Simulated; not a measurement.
Start from GaP in the zinc blende structure (space group F-43m, No. 216; a = 5.391 Å). Axes: x, y, z lie along the cube axes.

Structures relaxed with plane-wave PAW DFT at the LDA level (unnamed code 420 eV), without spin-orbit coupling.

Base:

Simulated powder pattern, Cu Kα1, λ = 1.54056 Å (kinematic, ideal powder, no thermal factors, no anomalous dispersion; the 8 strongest lines at most, above 2 %, up to 2θ = 90°):

| 2θ (°) | I/Imax (%) | hkl |
|---|---|---|
| 28.65 | 100 | (111) |
| 33.21 | 14 | (200) |
| 47.67 | 60 | (220) |
| 56.57 | 42 | (311) |
| 69.71 | 9.3 | (400) |
| 77.04 | 16 | (331) |
| 79.43 | 4.4 | (420) |
| 88.84 | 20 | (422) |

It is then changed as follows: the cell is compressed by 2.50 % along z with no lateral relaxation; the atoms relax in the strained cell.

Task: How do the reflections move or split?

Result: 
Simulated powder pattern, Cu Kα1, λ = 1.54056 Å (kinematic, ideal powder, no thermal factors, no anomalous dispersion; the 8 strongest lines at most, above 2 %, up to 2θ = 90°):

```csv
2θ (°),d (Å),I/Imax (%),hkl
28.91,3.086,100,(111)
33.21,2.696,9.9,(200)
47.67,1.906,21,(220)
48.32,1.882,40,(202)
56.71,1.622,29,(311)
57.87,1.592,13,(311) permuted so that l = 3
78.16,1.222,11,(331) permuted so that l = 3
89.33,1.096,13,(422)
```

The indices refer to the base's conventional cell; one index is shown for lines that coincide. The space group is now I-4m2 (No. 119).

Stability against distortions was not tested.
